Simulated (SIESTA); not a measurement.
Worked example: self-consistent single point of Ba3Bi2 (Pm-3m, 5 atoms in the cell) in SIESTA.

Level of theory: GGA PBEsol, numerical atomic orbitals DZP, PseudoDojo PBEsol standard norm-conserving potentials (rewritten from UPF to PSML) run with SIESTA.

```xyz
5
Lattice="6.4628 0.0000 0.0000 0.0000 6.4628 0.0000 0.0000 0.0000 6.4628" Properties=species:S:1:pos:R:3 pbc="T T T"
Ba     0.0000     3.2314     3.2314
Ba     3.2314     0.0000     3.2314
Ba     3.2314     3.2314     0.0000
Bi     0.0000     0.0000     0.0000
Bi     3.2314     3.2314     3.2314
```

Reference input (self-consistent single point, DFT, LDA PW92, numerical atomic orbitals DZP, PseudoDojo LDA standard norm-conserving potentials (rewritten from UPF to PSML)): XC.functional = LDA; XC.authors = PW92; potentials = PseudoDojo LDA standard; PAO.BasisSize = DZP; PAO.EnergyShift = 0.005 Ry; MeshCutoff = 300 Ry; kgrid.MonkhorstPack = 5 5 5; OccupationFunction = FD; ElectronicTemperature = 50 meV; MaxSCFIterations = 150; SCF.Mixer.Method = Pulay; SCF.Mixer.Weight = 0.25. This run's input differs from it in these lines:

```diff
@@ -1,2 +1,2 @@
-# files in the folder: Ba.psml Bi.psml (PseudoDojo LDA standard)
+# files in the folder: Ba.psml Bi.psml (PseudoDojo PBEsol standard)
 SystemName  Ba3Bi2
@@ -25,4 +25,4 @@
 
-XC.functional                LDA
-XC.authors                   PW92
+XC.functional                GGA
+XC.authors                   PBEsol
 PAO.BasisSize                DZP
```

Log, with long lists cut:

```
        iscf     Eharris(eV)        E_KS(eV)     FreeEng(eV)     dDmax    Ef(eV) dHmax(eV)
   scf:    1    -6711.334869    -6725.844147    -6725.847524  2.034812 -4.479444  3.518883
   scf:    2    -6727.624026    -6726.831104    -6726.833787  0.187365 -4.145470  1.707390
   scf:    3    -6727.319566    -6727.136515    -6727.138632  0.142814 -3.890036  0.592856
   scf:    4    -6727.166670    -6727.152072    -6727.154187  0.015916 -3.888748  0.281363
   scf:    5    -6727.165691    -6727.159626    -6727.161733  0.022286 -3.871521  0.030337
   scf:    6    -6727.159605    -6727.159628    -6727.161740  0.001128 -3.872786  0.022329
   scf:    7    -6727.159664    -6727.159651    -6727.161757  0.001049 -3.871988  0.000491
   scf:    8    -6727.159645    -6727.159648    -6727.161756  0.000257 -3.872256  0.005907
   scf:    9    -6727.159653    -6727.159651    -6727.161757  0.000356 -3.872147  0.000027
   scf:   10    -6727.159651    -6727.159651    -6727.161757  0.000004 -3.872149  0.000021
SCF Convergence by DM+H criterion
max |DM_out - DM_in|         :     0.0000039319
max |H_out - H_in|      (eV) :     0.0000209623
SCF cycle converged after 10 iterations

Using DM_out to compute the final energy and forces

siesta: E_KS(eV) =            -6727.1597

siesta: E_KS - E_eggbox =     -6727.1597

siesta: Atomic forces (eV/Ang):
     1    0.000000    0.000000    0.000000
     2    0.000000    0.000000    0.000000
     3   -0.000000    0.000000   -0.000000
     4   -0.000000    0.000000    0.000000
     5   -0.000000    0.000000    0.000000
   Tot   -0.000000    0.000000    0.000000
   Max    0.000000
   Res    0.000000    sqrt( Sum f_i^2 / 3N )
   Max    0.000000    constrained

Stress tensor Voigt[x,y,z,yz,xz,xy] (kbar):      -43.89      -43.89      -43.89        0.00       -0.00       -0.00
   [... lines left out ...]
siesta: FreeEng =     -6727.161757
siesta: Cell volume =        269.936082 Ang**3
siesta:          43.88890697         43.88890697  kBar
   [... lines left out ...]
              2.001   2.001   2.003   2.001   2.003   0.040   0.040   0.060

              0.040   0.060

mulliken: Qtot =       60.000

Mulliken Atomic Populations:
Atom #   charge [q] valence [e]  Species
     1     0.811292    9.188708  Ba
     2     0.811292    9.188708  Ba
     3     0.811292    9.188708  Ba
     4    -0.521431   15.521431  Bi
     5    -1.912443   16.912443  Bi
 Total    -0.000000
```

The run converged in 10 iterations. Against the reference run the pressure goes from 3.64 to 4.39 GPa.

The starting cell comes from a database of computed structures (which also holds hypothetical and non-ambient phases and stackings), without a prior relaxation at this level. Its lattice was rescaled by a random factor within 2.5 % of one. Values carry the incompleteness of an atom-centred basis. With a pressure of about 4 GPa the cell is away from its equilibrium volume at this level.
